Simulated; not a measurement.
GaP under load (space group P6_3mc), r2SCAN with spin-orbit coupling, rigid bands. Condition of this run: uniaxial stress along c of 5.6 GPa (compression positive) (the target of the relaxation). Band gap 1.34 eV, N_c = 3.57e18 cm⁻³ and N_v = 8.89e18 cm⁻³ at 300 K, conductivity masses along z (a = (3.85, 0.00, 0.00) Å; b = (-1.93, 3.34, 0.00) Å; c = (0.00, 0.00, 6.13) Å) of 1.05 mₑ (electrons) and 0.257 mₑ (holes). Take k_BT = 0.02585 eV.

### Question
What built-in voltage has an abrupt junction with N_A = 1e16 and N_D = 1e17 cm⁻³, all dopants ionised?

### Answer
V_bi = E_g/e − (k_BT/e) ln(N_c N_v/(N_A N_D)) = 1.34 − 0.02585 × 10.37 = 1.07 V, for the computed gap.

### Question
Find the intrinsic carrier density and the intrinsic Fermi level.

### Answer
n_i = √(N_c N_v) exp(−E_g/2k_BT) = 5.63e18 × exp(−25.92) = 3.1e7 cm⁻³. The level lies (k_BT/2) ln(N_v/N_c) = 12 meV from mid-gap (positive towards the conduction band). Each 0.1 eV added to the gap lowers n_i by a factor of 6.9.

### Question
A film of it is 5 nm thick, with its normal along the direction named. Estimate the confinement energies in an infinite well.

### Answer
ħ²π²/(2m t²) = 0.376 eV·nm²/(m/mₑ × t²) gives 14.3 meV for electrons and 58.5 meV for holes, so the gap would widen to about 1.41 eV. Finite barriers and nonparabolic bands lower this, and with several valleys or bands the heaviest mass along the normal sets the lowest level, not this average.

Rigid bands with the computed gap; masses take one relaxation time for all states. Geometry: cell and atoms relaxed with PBEsol.
